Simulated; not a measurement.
# S on the 1x1 (100) surface of rock-salt TiN (cut with top plane N + Ti), one in a 2x2 cell, started at the site 'top Ti'

Host crystal: rock-salt TiN, a metal or without a clear band gap (PBE).

Method: PBE (plane waves to 420 eV, PAW).

Slab: 33 atoms, 6.5 Å thick at the start under the adsorbate (thin: gaps and levels are the slab's own); k 5x5x1, smearing 0.1 eV, dipole-corrected; 16 atoms held, the rest relaxed; held to the start's symmetry, so lower structures may exist; spin-polarised, no spin-orbit, no U, no dispersion correction. The starting moment vanished. At the end it is bonded to Ti. In PBE it is, or lies within 0.03 eV of, the lowest of the starts that converged.

adsorption energy against ⅛ S8(g): -0.70 eV
work function of the top face: 5.72 eV
change of the work function: 2.90 eV
change of the step from the bottom to the top vacuum level, against the clean slab: 2.84 eV
energy released by relaxation: 1.76 eV
height of the binding atom over the mean of the host atoms within 0.3 Å of the top one: 2.123 Å
magnetic moment of the cell: 0.00 μB
nearest host atoms of the binding atom: Ti at 2.12 Å, N at 3.34 Å, N at 3.34 Å
largest move of a host atom: 0.55 Å
cost: about 17 core-minutes (a rough figure)

A negative adsorption energy means that the adsorbate is more stable on the surface than in its reference.
